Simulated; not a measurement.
Cell and atoms of molten silicon oxide (Si24O47): The frame is taken from the liquid, at a set temperature of 3200 K (mean kinetic temperature of the stretch 3100 K), run with the CHGNet potential and a short-range wall. O atoms were pushed apart under 1.9 Å during the dynamics, to hinder bonds among them. The volume is set by the preparation, not predicted. It is a model cell: composition and starting density were chosen by hand, and all elements were melted together. Formal charges leave 2 electrons over. The stretch lasted under a few ps.

```
O47Si24
1.0
   10.06693     0.00000     0.00000
    0.00000    10.06693     0.00000
    0.00000     0.00000    10.06693
Si O
24 47
Direct
  0.92594   0.72088   0.28736
  0.12956   0.92422   0.28106
  0.56013   0.20027   0.67585
  0.73177   0.93782   0.77306
  0.49278   0.71969   0.82073
  0.32615   0.49856   0.36908
  0.31473   0.70913   0.55832
  0.62134   0.45387   0.84206
  0.07008   0.00665   0.59680
  0.97052   0.86394   0.86297
  0.80644   0.91911   0.48759
  0.53089   0.79702   0.08482
  0.09966   0.02059   0.02398
  0.76866   0.58096   0.07738
  0.03328   0.49209   0.45558
  0.08075   0.61474   0.72283
  0.29815   0.35453   0.11823
  0.01408   0.23252   0.08953
  0.60610   0.12125   0.40833
  0.36491   0.77236   0.29178
  0.42982   0.04875   0.16555
  0.23886   0.17218   0.76947
  0.33613   0.44817   0.86950
  0.81547   0.33172   0.27237
  0.97869   0.71600   0.81594
  0.66315   0.07163   0.72893
  0.16094   0.29349   0.14332
  0.14024   0.96127   0.43148
  0.82568   0.92496   0.92387
  0.56982   0.96111   0.10649
  0.17349   0.11328   0.91127
  0.65595   0.69439   0.03577
  0.39272   0.20394   0.08015
  0.93497   0.36306   0.38122
  0.89736   0.29405   0.13755
  0.87243   0.64430   0.17073
  0.75783   0.46814   0.95238
  0.95312   0.61996   0.40763
  0.38257   0.72462   0.69413
  0.30174   0.62949   0.25532
  0.14830   0.14949   0.63850
  0.39916   0.57539   0.47928
  0.64970   0.98900   0.48541
  0.42091   0.12635   0.76950
  0.07094   0.78270   0.25303
  0.39983   0.79412   0.43977
  0.18438   0.45772   0.47057
  0.35926   0.38429   0.26754
  0.58274   0.58290   0.74473
  0.48084   0.46312   0.92298
  0.72386   0.20156   0.33787
  0.63801   0.31447   0.76433
  0.94023   0.03744   0.51132
  0.12605   0.08547   0.18373
  0.31083   0.91602   0.22059
  0.21547   0.55727   0.79990
  0.41259   0.74387   0.98103
  0.80925   0.80821   0.37112
  0.17469   0.70150   0.60137
  0.48167   0.11350   0.29645
  0.61750   0.80681   0.80089
  0.26724   0.32937   0.76684
  0.81862   0.85260   0.65417
  0.54143   0.23052   0.51751
  0.51626   0.76116   0.25511
  0.99443   0.50989   0.62659
  0.06421   0.87420   0.00565
  0.70793   0.45897   0.18917
  0.02400   0.95643   0.74997
  0.24857   0.45532   0.02306
  0.96062   0.11782   0.00469
```

Level of theory: PBE, scalar-relativistic without spin-orbit coupling (plane waves to 420 eV, PAW). Sampling: the zone centre alone; Fermi-Dirac width 0.1 eV; no spin polarisation.

What static pressure (without the ions' kinetic part) does the frame have on this sampling and cutoff?

1.58 GPa

Give the forces on the atoms.


```json
[
 {"atom": "Si1", "Fx": "0.29", "Fy": "1.62", "Fz": "4.96"},
 {"atom": "Si2", "Fx": "2.25", "Fy": "4.24", "Fz": "-0.44"},
 {"atom": "Si3", "Fx": "-1.45", "Fy": "-3.06", "Fz": "4.15"},
 {"atom": "Si4", "Fx": "-1.30", "Fy": "-3.85", "Fz": "1.33"},
 {"atom": "Si5", "Fx": "-1.18", "Fy": "-1.91", "Fz": "-2.43"},
 {"atom": "Si6", "Fx": "-3.32", "Fy": "1.24", "Fz": "-0.89"},
 {"atom": "Si7", "Fx": "8.07", "Fy": "-0.94", "Fz": "-3.89"},
 {"atom": "Si8", "Fx": "2.69", "Fy": "1.98", "Fz": "-0.35"},
 {"atom": "Si9", "Fx": "1.25", "Fy": "0.95", "Fz": "-0.70"},
 {"atom": "Si10", "Fx": "-1.63", "Fy": "0.18", "Fz": "2.36"},
 {"atom": "Si11", "Fx": "0.25", "Fy": "1.19", "Fz": "3.85"},
 {"atom": "Si12", "Fx": "2.65", "Fy": "-0.81", "Fz": "2.00"},
 {"atom": "Si13", "Fx": "0.86", "Fy": "5.06", "Fz": "-0.03"},
 {"atom": "Si14", "Fx": "-6.24", "Fy": "-4.31", "Fz": "-0.64"},
 {"atom": "Si15", "Fx": "-4.05", "Fy": "-2.25", "Fz": "2.72"},
 {"atom": "Si16", "Fx": "1.38", "Fy": "-0.58", "Fz": "-0.99"},
 {"atom": "Si17", "Fx": "5.51", "Fy": "-6.93", "Fz": "4.42"},
 {"atom": "Si18", "Fx": "11.05", "Fy": "-1.48", "Fz": "0.23"},
 {"atom": "Si19", "Fx": "-2.43", "Fy": "1.98", "Fz": "-1.64"},
 {"atom": "Si20", "Fx": "0.40", "Fy": "-1.17", "Fz": "-0.79"},
 {"atom": "Si21", "Fx": "0.67", "Fy": "2.22", "Fz": "-3.35"},
 {"atom": "Si22", "Fx": "4.09", "Fy": "-0.83", "Fz": "1.19"},
 {"atom": "Si23", "Fx": "-8.42", "Fy": "0.49", "Fz": "-1.05"},
 {"atom": "Si24", "Fx": "-2.84", "Fy": "1.87", "Fz": "0.37"},
 {"atom": "O25", "Fx": "1.66", "Fy": "-3.95", "Fz": "-1.32"},
 {"atom": "O26", "Fx": "-0.07", "Fy": "1.25", "Fz": "-0.59"},
 {"atom": "O27", "Fx": "-7.04", "Fy": "-1.41", "Fz": "0.42"},
 {"atom": "O28", "Fx": "0.94", "Fy": "-0.11", "Fz": "2.65"},
 {"atom": "O29", "Fx": "-0.32", "Fy": "-0.79", "Fz": "-3.86"},
 {"atom": "O30", "Fx": "-2.44", "Fy": "-0.62", "Fz": "-0.90"},
 {"atom": "O31", "Fx": "2.04", "Fy": "-0.16", "Fz": "-1.35"},
 {"atom": "O32", "Fx": "0.31", "Fy": "0.23", "Fz": "0.90"},
 {"atom": "O33", "Fx": "-0.49", "Fy": "-0.20", "Fz": "0.53"},
 {"atom": "O34", "Fx": "0.43", "Fy": "1.47", "Fz": "0.47"},
 {"atom": "O35", "Fx": "-8.52", "Fy": "4.98", "Fz": "4.36"},
 {"atom": "O36", "Fx": "1.27", "Fy": "-0.18", "Fz": "-3.16"},
 {"atom": "O37", "Fx": "-0.95", "Fy": "1.21", "Fz": "-1.92"},
 {"atom": "O38", "Fx": "0.92", "Fy": "-0.01", "Fz": "-0.43"},
 {"atom": "O39", "Fx": "3.34", "Fy": "1.63", "Fz": "4.86"},
 {"atom": "O40", "Fx": "-1.57", "Fy": "-1.10", "Fz": "0.68"},
 {"atom": "O41", "Fx": "-0.26", "Fy": "-1.61", "Fz": "-0.47"},
 {"atom": "O42", "Fx": "0.80", "Fy": "-0.54", "Fz": "3.19"},
 {"atom": "O43", "Fx": "2.30", "Fy": "-1.13", "Fz": "-0.84"},
 {"atom": "O44", "Fx": "-1.01", "Fy": "1.49", "Fz": "-2.26"},
 {"atom": "O45", "Fx": "-0.81", "Fy": "-0.69", "Fz": "-0.73"},
 {"atom": "O46", "Fx": "-2.97", "Fy": "2.46", "Fz": "5.22"},
 {"atom": "O47", "Fx": "2.32", "Fy": "-0.20", "Fz": "-2.99"},
 {"atom": "O48", "Fx": "0.68", "Fy": "-0.50", "Fz": "-0.23"},
 {"atom": "O49", "Fx": "-0.22", "Fy": "-0.88", "Fz": "1.88"},
 {"atom": "O50", "Fx": "0.54", "Fy": "-0.98", "Fz": "1.47"},
 {"atom": "O51", "Fx": "2.35", "Fy": "2.01", "Fz": "-1.64"},
 {"atom": "O52", "Fx": "-0.54", "Fy": "0.34", "Fz": "-0.58"},
 {"atom": "O53", "Fx": "-4.99", "Fy": "-1.22", "Fz": "-1.00"},
 {"atom": "O54", "Fx": "-1.00", "Fy": "-4.64", "Fz": "-0.18"},
 {"atom": "O55", "Fx": "-1.68", "Fy": "-0.18", "Fz": "-0.14"},
 {"atom": "O56", "Fx": "-0.09", "Fy": "0.22", "Fz": "0.69"},
 {"atom": "O57", "Fx": "1.49", "Fy": "0.36", "Fz": "-2.18"},
 {"atom": "O58", "Fx": "1.09", "Fy": "0.99", "Fz": "-0.94"},
 {"atom": "O59", "Fx": "-8.25", "Fy": "0.00", "Fz": "1.06"},
 {"atom": "O60", "Fx": "1.76", "Fy": "-0.07", "Fz": "3.66"},
 {"atom": "O61", "Fx": "2.25", "Fy": "4.98", "Fz": "0.16"},
 {"atom": "O62", "Fx": "1.22", "Fy": "1.63", "Fz": "1.80"},
 {"atom": "O63", "Fx": "-1.69", "Fy": "1.87", "Fz": "-2.29"},
 {"atom": "O64", "Fx": "0.52", "Fy": "-0.96", "Fz": "1.11"},
 {"atom": "O65", "Fx": "2.39", "Fy": "0.18", "Fz": "-5.17"},
 {"atom": "O66", "Fx": "0.77", "Fy": "0.59", "Fz": "0.07"},
 {"atom": "O67", "Fx": "-0.58", "Fy": "-2.89", "Fz": "-1.63"},
 {"atom": "O68", "Fx": "2.30", "Fy": "-1.24", "Fz": "2.00"},
 {"atom": "O69", "Fx": "1.99", "Fy": "1.40", "Fz": "-2.14"},
 {"atom": "O70", "Fx": "1.40", "Fy": "4.75", "Fz": "-6.78"},
 {"atom": "O71", "Fx": "-0.14", "Fy": "-2.69", "Fz": "-1.82"}
]
```
(forces in eV/Å)
